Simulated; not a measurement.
The reference is Ca in the fcc (Cu type) structure (space group Fm-3m, No. 225; a = 5.455 Å).

One thing is altered: full substitution Ca → Sr; the structure is relaxed again.

Levels (PAW): PBEsol (420 eV, spin-orbit coupling left out); r2SCAN (500 eV, without spin-orbit coupling).

The geometry is relaxed with PBEsol.

* **PBEsol pressure**: 0.0 GPa

Predict the pressure from r2SCAN.

The pressure goes from zero to 1.2 GPa.

Single points use the geometry relaxed with PBEsol. Their cutoffs differ, which shifts pressures a little. Stability against distortions was not tested.
